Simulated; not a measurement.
**What In → Hg does to In2O3**

Take In₂O₃ in the corundum structure (space group R-3c, No. 167; a = 5.513 Å, c = 14.535 Å (hexagonal axes)) as the base.

Perturbation: full substitution In → Hg, then cell and atoms are relaxed.

Method: PBEsol, PAW, cutoff 420 eV, spin-orbit coupling left out. Settings: 10×10×10 k-points, 0.05 eV Fermi–Dirac smearing, for the changed cell.

The volume per atom grows by 1.38 Å³ (12.75 Å³ → 14.13 Å³) and the density grows by 3.33 g/cm³, from 7.23 g/cm³ to 10.56 g/cm³. The lattice parameter a grows by 0.237 Å, from 5.513 Å to 5.750 Å and the c/a ratio falls by 0.062 (2.637 → 2.575). The space group is still R-3c (No. 167) and the shortest interatomic distance grows by 0.087 Å to 2.218 Å. The band gap changes from 1.11 eV to zero and the magnetic state becomes ferromagnetic (base: not spin-polarised). The largest site moment goes from zero to 0.43 μB.

Final structure:

```yaml
crystal:
  lattice:
    - [2.87494, 1.65985, 4.93488]
    - [-2.87494, 1.65985, 4.93488]
    - [0.00000, -3.31970, 4.93488]
  atoms:
    - { symbol: Hg, position: [0.14311, 0.14311, 0.14311] }
    - { symbol: Hg, position: [0.85689, 0.85689, 0.85689] }
    - { symbol: Hg, position: [0.35689, 0.35689, 0.35689] }
    - { symbol: Hg, position: [0.64311, 0.64311, 0.64311] }
    - { symbol: O, position: [0.54572, 0.25000, 0.95428] }
    - { symbol: O, position: [0.45428, 0.75000, 0.04572] }
    - { symbol: O, position: [0.95428, 0.54572, 0.25000] }
    - { symbol: O, position: [0.04572, 0.45428, 0.75000] }
    - { symbol: O, position: [0.25000, 0.95428, 0.54572] }
    - { symbol: O, position: [0.75000, 0.04572, 0.45428] }
```

The magnetic state is the one reached from the starting moments; the real material's order can differ, and small cells can't hold many antiferromagnetic ones. With Hg present, leaving out spin-orbit coupling can change the band edges. Whether these cells are dynamically stable was not tested. As relaxed here, Hg2O3 is a hypothetical phase, not in the database extracts checked.
